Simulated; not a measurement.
The work function (top / bottom face where they differ) in a series of structures.

Cell A: a slab of Cu (fcc, Fm-3m) cut along (111), 17 atoms, hexagonal cell of 4.44 Å (17.1 Å²), symmetry P31m within 0.02 Å, 11.4 Å thick under 16 Å of vacuum, in-plane vectors held at the crystal's; planes from bottom to top: Cu3 × 5 | C | O; added, foreign or displaced atoms, above the top plane: CO bound through C to 1 Cu at 1.85 Å; spin state with PBE: run without spin, k-point mesh 12×12×1.
```
CELL_PARAMETERS angstrom
      4.44457     0.00000     0.00000
      2.22228     3.84911     0.00000
      0.00000     0.00000    27.39652
ATOMIC_POSITIONS crystal
  Cu 0.99996 0.33333 0.29259
  Cu 0.00000 0.00000 0.36819
  Cu 0.33333 0.99730 0.44466
  Cu 0.00467 0.33333 0.52100
  Cu 0.00000 0.00000 0.59469
  Cu 0.33333 0.66671 0.29259
  Cu 0.33333 0.33333 0.36888
  Cu 0.66936 0.33333 0.44466
  Cu 0.33333 0.66200 0.52100
  Cu 0.33333 0.33333 0.60063
  Cu 0.66671 0.99996 0.29259
  Cu 0.66667 0.66667 0.36819
  Cu 0.99730 0.66936 0.44466
  Cu 0.66200 0.00467 0.52100
  Cu 0.66667 0.66667 0.59469
  C  0.33333 0.33333 0.66810
  O  0.33333 0.33333 0.71008
```

Cell B: a slab of Cu (fcc, Fm-3m) cut along (111), 17 atoms, hexagonal cell of 4.44 Å (17.1 Å²), symmetry P31m within 0.02 Å, 11.0 Å thick under 16 Å of vacuum, in-plane vectors held at the crystal's; planes from bottom to top: Cu3 × 5 | C | O; added, foreign or displaced atoms, above the top plane: CO bound through C to 3 Cu at 2.04 Å; spin state with PBE: run without spin, k-point mesh 12×12×1.
```
Cu15CO
1.0
    4.44457     0.00000     0.00000
    2.22228     3.84911     0.00000
    0.00000     0.00000    26.92405
Cu C O
15 1 1
Direct
  0.00041   0.33333   0.29759
  0.99930   0.00070   0.37472
  0.33333   0.00000   0.45198
  0.00275   0.33333   0.52990
  0.99882   0.00118   0.60853
  0.33293   0.66707   0.29759
  0.33404   0.33333   0.37472
  0.66667   0.33333   0.45287
  0.33058   0.66942   0.52990
  0.33451   0.33333   0.60853
  0.66667   0.99959   0.29759
  0.66667   0.66596   0.37472
  0.00000   0.66667   0.45198
  0.66667   0.99725   0.52990
  0.66667   0.66549   0.60853
  0.66667   0.33333   0.66083
  0.66667   0.33333   0.70444
```

Plane-wave PAW calculations with the program, its PAW set soft_1, cutoff 420 eV, 500 eV for r2SCAN. The structures are at rest with PBE, within the held lattices; other levels are single points on them. Neutral cells; Fermi-Dirac smearing of at most 0.10 eV in the solids, energies taken to zero width. The lattices are those relaxed with PBE, so at other levels the solids can be strained, which adds to the spread. No structure search was made; lower ones may exist. The d electrons get no Hubbard U. Values are for these cell sizes. A dispersion term ran beside these levels; it doesn't touch the electrons. Vacuum level less Fermi level; the slabs are metallic.

Q: Give the work function (top / bottom face where they differ) (eV) at the level PBE, cell by cell.

A: 
```tsv
system	PBE
A	4.82
B	5.60 / 4.82
```

With PBE the top face's value of B exceeds that of A by 0.78 eV.

Q: And at the other levels?

A: 
```
system       r2SCAN
------  -----------
A       4.89 / 4.85
B       5.70 / 4.85
```

With r2SCAN the top face's value of B exceeds that of A by 0.81 eV.
